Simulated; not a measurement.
For ZnS (P3m1, No. 156, 28 atoms in the cell; start mp-556815; a measured phase of this formula has another space group), PBEsol (PAW) gives:

| Item | Result |
|---|---|
| lattice parameter a | 3.785 Å |
| lattice parameter c | 43.359 Å |
| cohesive energy | 3.30 eV/atom |
| band gap | 2.11 eV |

**Question.** What does r²SCAN+rVV10 (plane waves, PAW) give for the same quantities?

**Answer.** 
- lattice constant a: 3.794 Å (rises by 0.2 %)
- lattice parameter c: 43.466 Å (increases by 0.2 %)
- cohesive energy: 3.35 eV/atom (goes up by 0.05 eV/atom)
- band gap: 2.73 eV (increases by 0.62 eV)

Changes are worked out from the printed values.

Unless a cell is named, each level is at its own relaxed cell.

Density-functional gaps are differences of (generalised) Kohn–Sham levels.

Caveats: the relaxation could not lower the start's symmetry, so the cell can be a saddle point above a distorted one (PBEsol, r²SCAN+rVV10). The program's density-functional and Hartree–Fock values are scalar-relativistic unless marked +SOC, with PAW data made under PBE.

A start named mp-… is a Materials Project structure, which need not be a measured phase.
